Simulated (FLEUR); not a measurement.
**Several settings converged on AlN (metastable zinc-blende form, not the stable wurtzite; R3m with one atom displaced, 2 atoms in the cell)**

```
CELL_PARAMETERS angstrom
      0.00000     2.20095     2.20095
      2.20095     0.00000     2.20095
      2.20095     2.20095     0.00000
ATOMIC_POSITIONS crystal
  Al 0.00656 0.00656 0.00656
  N  0.25000 0.25000 0.25000
```

Base method: PBEsol, all-electron FLAPW (FLEUR), scalar-relativistic valence.

Base settings: Kmax = 4.7 1/bohr; GmaxXC = 14.1 1/bohr; xcFunctional = PBEs; jspins = 1; l_soc = F; mode = hist; fermiSmearingEnergy = 0.00183747 Htr; mesh (inpgen div1-3) = 4 4 4; inpgen gamma flag = true; Gmax = 14.1 1/bohr.

Core times come from one kind of shared machine, to one figure; runs under 30 s give none.

**Shifted k-point meshes**

In this ladder: kpt_gamma = false.

Only quantities that move along the ladder and can be compared are tabulated.

| kpt_div | free energy less the last step's (meV/atom) | core time / last (rough) |
|---|---|---|
| 2 2 2 | 36.42 | – |
| 4 4 4 | 0.93 | – |
| 6 6 6 | 0.11 | 0.03 |
| 8 8 8 | 0.00 | 0.05 |
| 10 10 10 | 0.01 | 0.09 |
| 14 14 14 | 0.00 | 0.2 |
| 20 20 20 | 0.00 | 0.4 |
| 28 28 28 | 0.00 | 1 |

Coarsest kpt_div that holds the free energy within 0.5 meV/atom of the last step, with all finer ones: 6 6 6, at about 0.03 of the last step's time; the step before is off by 0.93 meV/atom.

**The width of Fermi-Dirac smearing**

The mesh stays at the base's, so the ladder's end is converged at best in this setting alone.

Only quantities that move along the ladder and can be compared are tabulated; the gap is left out on so coarse a mesh.

| fermiSmearingEnergy | free energy less the last step's (meV/atom) |
|---|---|
| 0.0367493 Htr | -104.94 |
| 0.0183747 Htr | -5.73 |
| 0.00734986 Htr | -0.01 |
| 0.00367493 Htr | 0.00 |
| 0.00073499 Htr | 0.00 |

Widest fermiSmearingEnergy that holds the free energy within 1 meV/atom of the last step, with all finer ones: 0.00734986 Htr; the step before is off by 5.7 meV/atom.

On the base run: the starting cell has typed, rounded lattice constants, without a prior relaxation at this level. Its lattice was rescaled by up to half a per cent. One atom was moved a little off its site on purpose. Values depend on the basis (sphere radii, cutoffs, local orbitals), which need not be converged.
